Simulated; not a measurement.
Reference: AlN (F-43m), r2SCAN with spin-orbit coupling, rigid bands (plane waves, PAW); axes and stresses refer to this cell.

```
AlN
1.0
    0.00000     2.18887     2.18887
    2.18887     0.00000     2.18887
    2.18887     2.18887     0.00000
Al N
1 1
Direct
  0.00000   0.00000   0.00000
  0.25000   0.25000   0.25000
```

band gap: 3.93 eV
Seebeck coefficient, n-type 1e19 cm⁻³: -270 μV/K
Seebeck coefficient, p-type 1e19 cm⁻³: 544 μV/K

After one change the values are band gap 3.33 eV; Seebeck coefficient, n-type 1e19 cm⁻³ -189 μV/K; Seebeck coefficient, p-type 1e19 cm⁻³ 305 μV/K. What was changed between the two runs?
(A) biaxial stress in (001) of -4.5 GPa (compression positive)
(B) biaxial stress in (001) of -13.5 GPa (compression positive)
(C) biaxial stress in (001) of 4.5 GPa (compression positive)
(D) biaxial stress in (001) of 9 GPa (compression positive)

B, biaxial stress in (001) of -13.5 GPa (compression positive)

Seebeck coefficients are for the stated density at 300 K, with one relaxation time for all states and whether or not that doping can be reached. Stresses and pressures are the targets of the relaxation.  The structure type is held under load, also where the real crystal would transform.

AlN (F-43m) is not the form stable at room temperature and pressure; it is a metastable, high-pressure, high- or low-temperature or hypothetical form.
